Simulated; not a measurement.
Sc_Al in corundum (start: the Al site; 120-site cell, 2×2×2 Γ-centred sampling), Al-rich (Δμ(Al) = 0.00 eV, Δμ(Sc) = -1.81 eV, bounded by Al3Sc (Pm-3m); only phases computed here count, gases as isolated molecules at 0 K). These are PBE, PAW (plane waves to 420 eV) values and carry that method's errors. In charge state 0 (not spin-polarised) the formation energy is 1.35 eV. The crystal has 4.57 × 10^22 Al sites per cm³.

Estimate the equilibrium concentration at 900 K in the dilute limit, leaving out vibrational entropy and degeneracy.

kT = 0.0776 eV; c = N exp(−E_f / kT) = 4.57 × 10^22 × exp(−17.4) ≈ 1 × 10^15 cm^-3. An error of 0.2 eV in E_f moves this by a factor of 13.
